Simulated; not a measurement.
Start of a relaxation of (GaN)5/(InN)1 wurtzite (0001) superlattice on GaN:

```xyz
12
Lattice="3.2181 0.0000 0.0000 -1.6091 2.7870 0.0000 0.0000 0.0000 16.2102" Properties=species:S:1:pos:R:3 pbc="T T T"
Ga     0.0000     1.8580     0.0000
N      0.0000     1.8580     1.9716
Ga     1.6091     0.9290     2.6218
N      1.6091     0.9290     4.5935
Ga     0.0000     1.8580     5.2437
N      0.0000     1.8580     7.2153
Ga     1.6091     0.9290     7.8656
N      1.6091     0.9290     9.8372
Ga     0.0000     1.8580    10.4874
N      0.0000     1.8580    12.4590
In     1.6091     0.9290    13.2281
N      1.6091     0.9290    15.5600
```

Computed with PBE (plane waves to 420 eV, PAW). Spin–orbit coupling is left out. Its k-point mesh 12×12×2, Fermi–Dirac width 0.01 eV.

Held fixed: cell quantities a, b, angles; free forces relaxed under 0.02 eV/Å.

Problem. What does it relax into, and how much energy is released?

Solution. The energy falls by 0.244 eV, and the end has space group P3m1, which the start had and the run cannot lower.

```xyz
12
Lattice="3.2181 0.0000 0.0000 -1.6091 2.7870 0.0000 0.0000 0.0000 16.2142" Properties=species:S:1:pos:R:3 pbc="T T T"
Ga     0.0000     1.8580    -0.0078
N      0.0000     1.8580     1.9601
Ga     1.6091     0.9290     2.6160
N      1.6091     0.9290     4.5825
Ga     0.0000     1.8580     5.2390
N      0.0000     1.8580     7.2052
Ga     1.6091     0.9290     7.8620
N      1.6091     0.9290     9.8284
Ga     0.0000     1.8580    10.4827
N      0.0000     1.8580    12.4217
In     1.6091     0.9290    13.3632
N      1.6091     0.9290    15.5527
```
